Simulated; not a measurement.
AlP under load (space group F-43m), r2SCAN with spin-orbit coupling, rigid bands. Condition of this run: hydrostatic pressure 10 GPa (the target of the relaxation). Band gap 1.73 eV, N_c = 1.58e19 cm⁻³ and N_v = 5.79e19 cm⁻³ at 300 K, conductivity masses of 0.319 mₑ (electrons) and 0.664 mₑ (holes). Take k_BT = 0.02585 eV.

**Question.** Find the intrinsic carrier density and the intrinsic Fermi level.

**Answer.** n_i = √(N_c N_v) exp(−E_g/2k_BT) = 3.02e19 × exp(−33.46) = 8.9e4 cm⁻³. The level lies (k_BT/2) ln(N_v/N_c) = 17 meV from mid-gap (positive towards the conduction band). Each 0.1 eV added to the gap lowers n_i by a factor of 6.9.

**Question.** What thermal injection velocity √(2k_BT/πm) limits a ballistic channel?

**Answer.** 9.53e6 cm/s for electrons and 6.60e6 cm/s for holes, a ratio of √(m_h/m_e) = 1.44, for dilute carriers.

**Question.** What built-in voltage has an abrupt junction with N_A = 1e16 and N_D = 1e18 cm⁻³, all dopants ionised?

**Answer.** V_bi = E_g/e − (k_BT/e) ln(N_c N_v/(N_A N_D)) = 1.73 − 0.02585 × 11.42 = 1.43 V, for the computed gap.

Rigid bands with the computed gap; masses take one relaxation time for all states.
